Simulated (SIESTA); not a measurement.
Sensitivity of a calculation on KRb2CrF6 (Fm-3m, 10 atoms in the cell) to its settings

```
KRb2CrF6
1.0
    0.00000     4.38425     4.38425
    4.38425     0.00000     4.38425
    4.38425     4.38425     0.00000
F Rb K Cr
6 2 1 1
Direct
  0.78000   0.22000   0.22000
  0.22000   0.78000   0.22000
  0.22000   0.78000   0.78000
  0.78000   0.22000   0.78000
  0.22000   0.22000   0.78000
  0.78000   0.78000   0.22000
  0.25000   0.25000   0.25000
  0.75000   0.75000   0.75000
  0.50000   0.50000   0.50000
  0.00000   0.00000   0.00000
```
Moments meant for the start (each program seeds them in its own way; μB, in the order of the atoms F F F F F F Rb Rb K Cr): 0.0 0.0 0.0 0.0 0.0 0.0 0.0 0.0 0.0 3.0.

Base run A: SIESTA with GGA PBEsol, numerical atomic orbitals DZP, PseudoDojo PBEsol standard norm-conserving potentials (rewritten from UPF to PSML), self-consistent single point.

Its settings: XC.functional = GGA; XC.authors = PBEsol; potentials = PseudoDojo PBEsol standard; PAO.BasisSize = DZP; PAO.EnergyShift = 0.01 Ry; MeshCutoff = 300 Ry; kgrid.MonkhorstPack = 5 5 5; OccupationFunction = MP; OccupationMPOrder = 1; ElectronicTemperature = 0.05 eV; Spin = polarized; MaxSCFIterations = 150; SCF.Mixer.Method = Broyden; SCF.Mixer.Weight = 0.1; SCF.Mixer.History = 8; SCF.DM.Tolerance = 1.0E-04.

The starting cell comes from a database of published, mostly measured structures (it also holds non-ambient and calculated ones), without a prior relaxation at this level. Its lattice was rescaled by a random factor within 2.5 % of one. With one magnetic atom in the cell only a parallel order is possible. Values carry the incompleteness of an atom-centred basis. The basis of the alkali or alkaline-earth atoms may lack their empty d shell, which can raise the gap.

ΔF is the free energy per atom less that of run A. A dash stands where there is no value to compare (another energy zero or no entropy term, no result, no spin, no clean gap, or a mesh too coarse for one). 

Runs:
- B: Spin: polarized → default; DM.InitSpin: [1 +0.00, 2 +0.00, 3 +0.00, 4 +0.00, 5 +0.00, 6 +0.00, 7 +0.00, 8 +0.00, 9 +0.00, 10 +3.00] → default
- C: kgrid.MonkhorstPack: 5 5 5 → 4 4 4 shifted by 0.5 0.5 0.5
- D: MaxSCFIterations: 150 → 300
- E: PAO.Polarization.NonPerturbative: default → true
- F: SCF.DM.Tolerance: 1.0E-04 → 1.0E-07
- G: PAO.EnergyShift: 0.01 Ry → 0.02 Ry

```json
[
 {"run": "A", "ΔF (meV/atom)": "0.00", "pressure (GPa)": "-0.39", "largest force (eV/Å)": "0.613", "gap on the mesh (eV)": "2.309", "size of the net moment (μB/atom)": "0.30", "k-points": "63"},
 {"run": "B", "ΔF (meV/atom)": "224.5", "pressure (GPa)": "-0.87", "largest force (eV/Å)": "0.716", "gap on the mesh (eV)": "–", "size of the net moment (μB/atom)": "–", "k-points": "63"},
 {"run": "C", "ΔF (meV/atom)": "-0.54", "pressure (GPa)": "-0.37", "largest force (eV/Å)": "0.613", "gap on the mesh (eV)": "2.299", "size of the net moment (μB/atom)": "0.30", "k-points": "32"},
 {"run": "D", "ΔF (meV/atom)": "0.00", "pressure (GPa)": "-0.39", "largest force (eV/Å)": "0.613", "gap on the mesh (eV)": "2.309", "size of the net moment (μB/atom)": "0.30", "k-points": "63"},
 {"run": "E", "ΔF (meV/atom)": "-19.5", "pressure (GPa)": "-0.08", "largest force (eV/Å)": "0.380", "gap on the mesh (eV)": "2.296", "size of the net moment (μB/atom)": "0.30", "k-points": "63"},
 {"run": "F", "ΔF (meV/atom)": "0.00", "pressure (GPa)": "-0.39", "largest force (eV/Å)": "0.613", "gap on the mesh (eV)": "2.309", "size of the net moment (μB/atom)": "0.30", "k-points": "63"},
 {"run": "G", "ΔF (meV/atom)": "517.4", "pressure (GPa)": "-3.53", "largest force (eV/Å)": "0.694", "gap on the mesh (eV)": "2.331", "size of the net moment (μB/atom)": "0.30", "k-points": "63"}
]
```

Run B against A: The free energy rises by 224 meV/atom, the pressure goes from -0.39 to -0.87 GPa, the largest force goes from 0.613 to 0.716 eV/Å, no clean gap remains on the mesh (levels overlap or are partly filled), against 2.31 eV before and the net moment of 0.30 μB/atom is absent without spin.

Run G against A: The free energy rises by 517 meV/atom, the pressure goes from -0.39 to -3.53 GPa, the largest force goes from 0.613 to 0.694 eV/Å, the gap on the mesh goes from 2.309 to 2.331 eV and the size of the net moment stays at 0.30 μB/atom.
